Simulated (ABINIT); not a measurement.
A user runs ABINIT on MgNb₄O₁₀ (P1, 15 atoms in the cell) and asks whether the run is sound. The aim is a self-consistent single point with DFT, PBEsol, plane waves, PAW (JTH v2.0 PBE PAW, files made for PBE), at a smearing width of 0.01 eV.

Cell that was meant: a = 5.1135 Å, b = 5.6900 Å, c = 7.0210 Å, α = 76.97°, β = 69.22°, γ = 89.94°.

Part of the input:

```
pawovlp -1
ixc -116133
occopt 7
tsmear 0.01
nband 76
kptopt 1
ngkpt 3 3 2
```

Output, abridged:

```
 Symmetries : space group P1 (#  1); Bravais aP (primitive triclinic)

 -outvars: echo values of preprocessed input variables --------
   [... lines left out ...]

 Coarse grid specifications (used for wave-functions):

 getcut: wavevector=  0.0000  0.0000  0.0000  ngfft=  45  48  60
         ecut(hartree)=     24.000   => boxcut(ratio)=   2.02438

 Fine grid specifications (used for densities):

 getcut: wavevector=  0.0000  0.0000  0.0000  ngfft=  64  72  90
         ecut(hartree)=     48.000   => boxcut(ratio)=   2.12373

   1.46591975E+04                                ecore*ucvol(ha*bohr**3)

_setup2: Arith. and geom. avg. npw (full set) are    7023.833    7023.825
--- !BeginCycle
solver: {iscf: 17, nstep: 50, nline: 4, wfoptalg: 10, }
tolerances: {tolvrs: 1.00E-10, }
...

     iter   Etot(hartree)      deltaE(h)  residm     nres2
 ETOT  1  -453.08013362694    -4.531E+02 5.415E+00 3.580E+02
 ETOT  2  -455.47999775221    -2.400E+00 4.807E-02 3.161E+02
 ETOT  3  -455.18332304355     2.967E-01 7.564E-03 1.091E+01
 ETOT  4  -455.19189482035    -8.572E-03 7.551E-03 1.399E+01
 ETOT  5  -455.17771219390     1.418E-02 3.731E-03 7.788E-01
   [... 12 lines left out ...]
 ETOT 18  -455.17679968674    -3.979E-11 2.077E-04 3.240E-09
 ETOT 19  -455.17679968674    -3.183E-12 1.406E-04 9.134E-10
 ETOT 20  -455.17679968675    -7.731E-12 1.797E-04 2.276E-10
 ETOT 21  -455.17679968675    -3.524E-12 1.168E-04 7.084E-11
 At SCF step   21       nres2   =  7.08E-11 < tolvrs=  1.00E-10 =>converged.

 Cartesian components of stress tensor (hartree/bohr^3)
  sigma(1 1)=  3.80788294E-04  sigma(3 2)=  5.64215318E-06
  sigma(2 2)=  3.81107596E-04  sigma(3 1)=  2.72722630E-06
  sigma(3 3)=  3.62137893E-04  sigma(2 1)=  7.18696726E-06

 ----iterations are completed or convergence reached----

 reduced coordinates (array xred) for   15 atoms
       0.238250000005      0.349770000001      0.056989999997
       0.873119999992      0.274190000002      0.740419999999
       0.593769999997      0.197960000003      0.337440000000
       0.130360000002      0.731759999996      0.272749999998
       0.398269999996      0.795349999999      0.680009999995
   [... lines left out ...]
 Fermi (or HOMO) energy (hartree) =   0.28696   Average Vxc (hartree)=  -0.39958
 Fermi (or HOMO) energy (eV) =   7.80847   Average Vxc (eV)= -10.87304
   [... lines left out ...]
total_energy        : -4.55176797925160E+02
total_energy_eV     : -1.23859905725072E+04
...

-Cartesian components of stress tensor (GPa)         [Pressure= -1.1023E+01 GPa]
- sigma(1 1)=  1.12031765E+01  sigma(3 2)=  1.65997850E-01
- sigma(2 2)=  1.12125707E+01  sigma(3 1)=  8.02377543E-02
- sigma(3 3)=  1.06544629E+01  sigma(2 1)=  2.11447842E-01

 Calculation completed.
```

Task: Is this run sound? If not, what is wrong?

Result: The run is not sound. The fault is an energy in the wrong unit. A bare number is read in the key's own unit, and eV, Ry (13.6 eV) and Ha (27.2 eV) lie far apart, so the setting ends up far from the one that was meant. To fix it, convert the value to the unit that the key expects. The run converged in 21 iterations, and against the sound input the free energy is nearly the same (within 1 meV/atom), the pressure moves little (-11.06 to -11.02 GPa) and the largest force stays at 0.561 eV/Å.

An input that runs soundly differs in these lines (not the only fix; some lines may just follow from the change or write a value another way):
```diff
-tsmear 0.01
+tsmear 0.01 eV
```

With that input, the run converged in 21 iterations: free energy E − TS -12385.98 eV; top of the valence band (on the code's own zero) 7.61 eV; gap on the k-point mesh 0.29 eV; pressure -11.06 GPa; largest force (vector length) 0.561 eV/Å (DFT, PBEsol, plane waves, PAW (JTH v2.0 PBE PAW, files made for PBE)).

On the sound input: the starting cell comes from a database of computed structures (which also holds hypothetical and non-ambient phases and stackings), without a prior relaxation at this level. Its lattice was rescaled by a random factor within 2.5 % of one. Spin polarisation is off. The potentials were made for another functional than the one used. With a pressure of about -11 GPa the cell is away from its equilibrium volume at this level.

These are the values that this program gave, and no reference: the one-centre exchange-correlation terms come from a truncated expansion.
